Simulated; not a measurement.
Base system: BeS in the zinc blende structure (space group F-43m, No. 216; a = 4.8761 Å). Axes: x, y, z lie along the cube axes.

The values are results of PBE, spin-orbit coupling left out, not measurements.

Strains are applied to the cell and any free atomic positions relax.

One change was made to it. Results:

The energy increases by 6.3 meV/atom; the pressure (mean of the normal stresses, compression positive) goes from zero to -2.61 GPa.

### Question
Name the change that was made.
A. uniaxial strain ε_zz = +0.50 %
B. uniaxial strain ε_zz = −3.00 %
C. uniaxial strain ε_zz = −2.00 %
D. uniaxial strain ε_zz = +1.50 %
E. uniaxial strain ε_zz = +3.00 %

### Answer
E, uniaxial strain ε_zz = +3.00 %. For comparison, the pressure in the other runs: uniaxial strain ε_zz = −3.00 % gives 2.98 GPa; uniaxial strain ε_zz = +0.50 % gives -0.46 GPa; uniaxial strain ε_zz = −2.00 % gives 1.94 GPa; uniaxial strain ε_zz = +1.50 % gives -1.35 GPa.

Whether these cells are dynamically stable was not tested.
